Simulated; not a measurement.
Band-edge transport in semiconductors and insulators: BaSnO₃ (Pm-3m) under several functionals (unnamed code without spin-orbit coupling). The PBE cell:

Space group Pm-3m (No. 221); a = 4.176 Å, b = 4.176 Å, c = 4.176 Å, α = 90.00°, β = 90.00°, γ = 90.00°

```tsv
atom	site	symmetry	x	y	z
Ba	1b	m-3m	0.5000	0.5000	0.5000
Sn	1a	m-3m	0.0000	0.0000	0.0000
O	3d	4/mm.m	0.0000	0.0000	0.5000
```

| Functional | cell relaxed with | volume (Å³/atom) | band gap | electron conductivity mass | hole conductivity mass | Seebeck coefficient, n-type 1e19 cm⁻³ |
|---|---|---|---|---|---|---|
| PBE | PBE | 14.56 | 0.48 eV | 0.143 mₑ | 2.0 mₑ | -87 μV/K |
| PBEsol | PBEsol | 14.01 | 0.86 eV | 0.169 mₑ | 1.91 mₑ | -100 μV/K |
| r2SCAN | PBEsol | 14.01 | … | … | … | … |

Task: Given the cheaper levels, estimate the r2SCAN row.

Result: 
- r2SCAN, band gap: 1.65 eV
- r2SCAN, electron conductivity mass: 0.20 mₑ
- r2SCAN, hole conductivity mass: 1.93 mₑ
- r2SCAN, Seebeck coefficient, n-type 1e19 cm⁻³: -117 μV/K

For the band gap, PBE gives 0.48 eV and r2SCAN 1.65 eV: PBE lies 71 % below.

Masses are for dilute carriers at 300 K, harmonic means over directions unless an axis is named. Seebeck coefficients are for the stated density at 300 K, with one relaxation time for all states and whether or not that doping can be reached. Spin-orbit coupling is left out.
